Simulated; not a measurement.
Start of a relaxation of zinc blende GaSb, (110) cell, strained to InP (held in plane at the lattice of InP):

```yaml
crystal:
  lattice:
    - [4.21475, 0.00000, 0.00000]
    - [0.00000, 5.95575, 0.00000]
    - [0.00000, 0.00000, 4.52732]
  atoms:
    - { symbol: Ga, position: [0.00000, 0.00000, 0.00000] }
    - { symbol: Sb, position: [0.50000, 0.25000, 0.00000] }
    - { symbol: Ga, position: [0.50000, 0.50000, 0.50000] }
    - { symbol: Sb, position: [0.00000, 0.75000, 0.50000] }
```

Level of theory: PBE (plane waves to 420 eV, PAW). No spin–orbit coupling. Its k-point mesh 7×5×7, Fermi–Dirac width 0.01 eV.

Held fixed: cell quantities a, b, angles; free forces relaxed under 0.01 eV/Å.

Problem. What does it relax into, and how much energy is released?

Solution. The energy falls by 0.041 eV, and the end has space group Imm2, which the start had and the run cannot lower.

```yaml
crystal:
  lattice:
    - [4.21475, 0.00000, 0.00000]
    - [0.00000, 5.95575, 0.00000]
    - [0.00000, 0.00000, 4.52183]
  atoms:
    - { symbol: Ga, position: [0.00000, 0.99388, 0.00000] }
    - { symbol: Sb, position: [0.50000, 0.25612, 0.00000] }
    - { symbol: Ga, position: [0.50000, 0.49388, 0.50000] }
    - { symbol: Sb, position: [0.00000, 0.75612, 0.50000] }
```
